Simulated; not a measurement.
# A computed series for Pt: response to strain

Consider Pt in the fcc (Cu type) structure (space group Fm-3m, No. 225; a = 3.972 Å; relaxed with 0.1 eV smearing). Axes: x, y, z lie along the cube axes.

Strains are applied to the cell and any free atomic positions relax; under biaxial strain the out-of-plane vector relaxes too.

Calculations: PBE (PAW; 420 eV plane waves; no spin-orbit coupling).

| biaxial strain, plane normal [001], relaxed out of plane (%) | out-of-plane strain (%) |
|---|---|
| -3 | 4.23 |
| -2.5 | 3.51 |
| -2 | 2.80 |
| -1.5 | 2.10 |
| -1 | ? |
| -0.5 | 0.70 |
| 0 | 0.00 |

Question: Fit ε⊥ = −νε + γε² (strains in %) to the rows shown and predict the withheld row.

Answer: Least squares on the printed values gives ν = 1.39 (the biaxial Poisson response) and γ = 0.007 (largest residual 0.00 %); this predicts 1.39 %, and the run gives 1.40 %, in agreement.

Stability against distortions was not tested. The final runs are not spin-polarised.
